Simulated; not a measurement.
Input and output of a self-consistent single point for BeBr2 (Ibam, 6 atoms in the cell) (unnamed code).

Computed with LDA (PW92), default PAW files made with PBE (plane waves; the unnamed code).

```
BeBr2
1.0
   -2.78450     5.20250     2.77150
    2.78450    -5.20250     2.77150
    2.78450     5.20250    -2.77150
Br Be
4 2
Direct
  0.11501   0.21420   0.32921
  0.88499   0.78580   0.67079
  0.38499   0.71420   0.09919
  0.61501   0.28580   0.90081
  0.25000   0.25000   0.00000
  0.75000   0.75000   0.00000
```

Reference input (self-consistent single point, DFT, LDA (PW92), plane waves, default PAW files made with PBE): basis.ecutwfc = 420 eV; kpoints.mp_grid.grid = 7 7 7; hamiltonian.xc = lda; hamiltonian.pseudopotentials = {kind: paw} (the program's default PAW files); scf.occupations.method = cold; scf.occupations.width = 0.272 eV. This run's input differs from it in these lines:

Unnamed-code input:
```diff
@@ -14,3 +14,3 @@
 basis:
-  ecutwfc: 420.0 eV
+  ecutwfc: 840.0 eV
 kpoints:
```

Output (repeated stretches shortened):

```
SCF iter   1: F=—  HF=-10957.768842 eV  |F-HF|=—  |Δ(HF+E_count)|=         —  Δρ=3.94e-3  dr2=1.43e-2  ethr=1.77e-3  ⟨swp⟩=9.1  Hψ=9060  notcnv=0
all-band conjugate gradients solve this SCF's bands
preconditioner: auto → Resta (q_TF=auto, 2.085 Å⁻¹)
SCF iter   2: F=—  HF=-10957.767754 eV  |F-HF|=—  |Δ(HF+E_count)|=   1.09e-3  S|Δr|=    0.00e0  Δρ=2.01e-3  dr2=3.89e-3  ethr=4.46e-5  ⟨swp⟩=2.2  Hψ=2666  notcnv=0
SCF iter   3: F=—  HF=-10957.767447 eV  |F-HF|=—  |Δ(HF+E_count)|=   3.07e-4  S|Δr|=    0.00e0  Δρ=5.11e-4  dr2=5.61e-4  ethr=1.22e-5  ⟨swp⟩=2.0  Hψ=2031  notcnv=0
SCF iter   4: F=—  HF=-10957.767386 eV  |F-HF|=—  |Δ(HF+E_count)|=   6.08e-5  S|Δr|=    0.00e0  Δρ=1.01e-4  dr2=3.49e-5  ethr=1.75e-6  ⟨swp⟩=2.3  Hψ=2065  notcnv=0
SCF iter   5: F=—  HF=-10957.767408 eV  |F-HF|=—  |Δ(HF+E_count)|=   2.10e-5  S|Δr|=    0.00e0  Δρ=1.94e-5  dr2=6.51e-7  ethr=1.09e-7  ⟨swp⟩=2.2  Hψ=2117  notcnv=0
SCF iter   6: F=-10957.767408 eV  HF=-10957.767408 eV  |F-HF|=1.99e-8  |Δ(HF+E_count)|=   8.27e-7  S|Δr|=    0.00e0  Δρ=5.28e-6  dr2=7.03e-8  ethr=3.13e-10  ⟨swp⟩=12.0  Hψ=8476  notcnv=0
SCF 1 converged in 6 iterations: F = -10957.767408 eV  dr2 = 7.03e-8
Stability not checked (fill_not_monotonic)
Free energy (F): -10957.767408 eV
Internal energy: -10957.767408 eV  (E = F + TS)
E sigma→0 (E₀):  -10957.767408 eV
Fermi energy:    3.640668 eV
--- Forces (eV/Å), atoms counted from 1 ---
  atom   1  Br    -0.13488788    -0.12914875     0.00000000
  atom   2  Br     0.13488788     0.12914875    -0.00000000
  atom   3  Br    -0.13488788     0.12914875    -0.00000000
  atom   4  Br     0.13488788    -0.12914875     0.00000000
  atom   5  Be     0.00000000     0.00000000     0.00000000
  atom   6  Be    -0.00000000     0.00000000     0.00000000
--- Stress (GPa, compression-positive) ---
       -1.247828       0.000000       0.000000
        0.000000      -1.306180       0.000000
        0.000000       0.000000      -1.777958
  P = ⅓ Tr σ = -1.4440 GPa (-14.440 kbar)
  The stress holds the Pulay correction. Without it, at fixed plane waves, as pw.x and ABINIT print it: P = -1.4446 GPa
```

The run converged in 6 iterations. Against the reference run the free energy drops by 1.3 meV/atom, the pressure stays at -1.44 GPa, the largest force hardly changes (0.186 to 0.187 eV/Å) and the gap on the mesh stays at 4.947 eV.

The starting cell comes from a database of published, mostly measured structures (it also holds non-ambient and calculated ones), without a prior relaxation at this level. The unnamed code's pressure includes its estimate of the finite-basis (Pulay) stress.

Cost on one core of a shared machine: roughly 30 s.
